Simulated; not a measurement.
Cell and atoms of amorphous In₉Ga₉Zn₉O₃₇K₂:

```
CELL_PARAMETERS angstrom
      9.24629    -0.35811    -0.05581
     -0.35811     9.79334     0.01036
     -0.05581     0.01036     9.51457
ATOMIC_POSITIONS crystal
  In 0.12160 0.70712 0.49660
  In 0.92575 0.19932 0.24853
  In 0.50844 0.23011 0.30529
  In 0.49100 0.91681 0.44547
  In 0.64374 0.70480 0.16246
  In 0.81936 0.93897 0.96123
  In 0.82105 0.45069 0.40813
  In 0.50194 0.38479 0.98047
  In 0.28490 0.51195 0.73337
  Ga 0.81614 0.22130 0.87829
  Ga 0.98932 0.71096 0.19911
  Ga 0.68738 0.47588 0.71095
  Ga 0.18066 0.98790 0.92728
  Ga 0.20738 0.98102 0.22420
  Ga 0.12474 0.29247 0.98517
  Ga 0.36139 0.86612 0.71281
  Ga 0.85971 0.47449 0.05872
  Ga 0.70583 0.14640 0.57581
  Zn 0.88744 0.91517 0.37610
  Zn 0.97298 0.68883 0.81717
  Zn 0.55362 0.71990 0.85154
  Zn 0.47924 0.56410 0.42554
  Zn 0.21490 0.38641 0.42645
  Zn 0.73892 0.76270 0.59898
  Zn 0.01290 0.36113 0.64858
  Zn 0.38833 0.21427 0.68005
  Zn 0.47667 0.00936 0.05764
  O  0.55117 0.83257 0.65638
  O  0.39209 0.40066 0.31556
  O  0.29202 0.57351 0.51371
  O  0.49815 0.40172 0.75168
  O  0.00469 0.36528 0.11989
  O  0.66956 0.56029 0.52422
  O  0.98874 0.58980 0.34750
  O  0.15177 0.79994 0.27862
  O  0.73559 0.51095 0.20246
  O  0.40136 0.03173 0.27995
  O  0.27583 0.41285 0.94197
  O  0.74572 0.39240 0.91287
  O  0.97859 0.63153 0.02063
  O  0.00949 0.25242 0.82740
  O  0.22661 0.31458 0.63020
  O  0.05867 0.56498 0.69107
  O  0.60770 0.86874 0.99856
  O  0.33147 0.71060 0.82101
  O  0.73134 0.24851 0.35436
  O  0.93479 0.81229 0.54399
  O  0.31976 0.03756 0.79027
  O  0.00921 0.89254 0.86228
  O  0.28894 0.89856 0.05574
  O  0.51699 0.20451 0.08070
  O  0.15599 0.12304 0.06152
  O  0.74269 0.08111 0.76435
  O  0.82402 0.12865 0.05314
  O  0.50678 0.14815 0.53434
  O  0.51191 0.73899 0.32561
  O  0.72112 0.98909 0.46150
  O  0.78880 0.33184 0.63002
  O  0.75140 0.65410 0.78404
  O  0.27453 0.88147 0.53908
  O  0.53064 0.59099 0.00997
  O  0.04977 0.04847 0.32401
  O  0.84194 0.83276 0.18194
  O  0.01129 0.32310 0.43304
  K  0.07070 0.05731 0.61014
  K  0.28164 0.62861 0.11250
```

Methods: PBE, scalar-relativistic without spin-orbit coupling; r2SCAN, scalar-relativistic without spin-orbit coupling; HSE06, scalar-relativistic without spin-orbit coupling. Neutral PBE cell, which sets geometry, pressure and energy: sampling: a 2×2×2 Γ-centred mesh; Fermi-Dirac width 0.02 eV; no spin polarisation. Exact exchange is cut at the faces of this 9 Å cell, which leaves hybrid gaps a finite-size error.

It comes from a melt-quench run on a machine-learned potential (CHGNet), relaxed afterwards by DFT. O atoms were pushed apart during the dynamics, to hinder bonds among them. The hot cell started wider than the set density and was brought back towards it in steps. It is the lowest in DFT energy of 2 quenches. It is a model cell: composition and starting density were chosen by hand, and all elements were melted together. No dispersion term was used. The simulated quench is rapid and tends to freeze in more defects than a deposited or slowly cooled glass has. Values belong to this one cell and scatter from quench to quench. The volume was held where the preparation left it and the shape relaxed.

Give the pressure and the spacing of the highest filled and lowest empty levels.


```yaml
Pressure on a 2×2×2 Γ-centred mesh: 4.21 GPa
Largest force and stress component on that mesh (the relaxation ran on the zone centre alone): 0.10 eV/Å and 4.3 GPa
Gap on a 2×2×2 Γ-centred mesh (PBE): 1.02 eV
Gap at the zone centre (PBE): 1.00 eV
Gap at the zone centre (r2SCAN): 1.45 eV
Gap at the zone centre (HSE06): 2.58 eV
Distance between the nearest levels spread over more than a fifth of the atoms or a third of the atoms of their main element (six at least) (PBE, zone centre): 1.00 eV
```

At PBE and the zone centre, how localised are the states just below and above the Fermi level (participation number: the atoms over which a state spreads)?

The highest filled state is spread over 18.1 atoms' worth, largest on O42, with weights by element (charge in smoothed Voronoi cells) O 0.82, Zn 0.14, In 0.02. The lowest empty state is spread over 59.2 atoms' worth, largest on In6, with weights by element (charge in smoothed Voronoi cells) O 0.51, In 0.20, Zn 0.15.

Bonds are counted up to In-In 3.12 Å, In-Ga 2.90 Å, In-Zn 2.90 Å, In-O 2.62 Å, In-K 3.79 Å, Ga-Ga 2.68 Å, Ga-Zn 2.68 Å, Ga-O 2.44 Å, Ga-K 3.58 Å, Zn-Zn 2.68 Å, Zn-O 2.38 Å, Zn-K 3.58 Å, O-O 1.58 Å, O-K 3.23 Å, K-K 4.47 Å. Two cations that share two anions don't count as bonded, nor two that share one unless they lie closer than In-In 3.04 Å, In-Ga 2.82 Å, In-Zn 2.82 Å, In-K 3.69 Å, Ga-Ga 2.61 Å, Ga-Zn 2.61 Å, Ga-K 3.48 Å, Zn-Zn 2.61 Å, Zn-K 3.48 Å, K-K 4.34 Å.

Added carriers, by PBE, scalar-relativistic without spin-orbit coupling on the zone centre alone. Charged cells keep the cell fixed and stand in a uniform background, with no image correction, at a width of 0.01 eV; where the count is odd the moment is locked at 1 μB, unless the neutral cell bore moments. Each starts from the undistorted neutral geometry alone. PBE's self-interaction favours spread-out carriers, so it can miss traps that a hybrid finds.

What happens at PBE when the cell takes an extra electron and the atoms relax?

Relaxation lowers the charged cell by 0.01 eV. The largest moves are O49 0.03 Å, O48 0.03 Å, In6 0.03 Å, O29 0.02 Å. The level that holds the added charge spreads over 58.8 atoms' worth, most on In6 (weight 0.04): a carrier spread over the cell. No bond crosses its cut-off with a change of over 0.15 Å (metal-metal contacts aside). Made neutral again at that geometry, the cell lies +0.01 eV from the neutral start.

What happens at PBE when the cell takes a hole and the atoms relax?

Relaxation lowers the charged cell by 0.05 eV. The largest moves are O47 0.06 Å, K66 0.05 Å, O46 0.04 Å, O29 0.04 Å. The level that was emptied spreads over 20.0 atoms' worth, most on O42 (weight 0.11): a carrier spread over the cell. No bond crosses its cut-off with a change of over 0.15 Å (metal-metal contacts aside). Made neutral again at that geometry, the cell lies +0.07 eV from the neutral start.
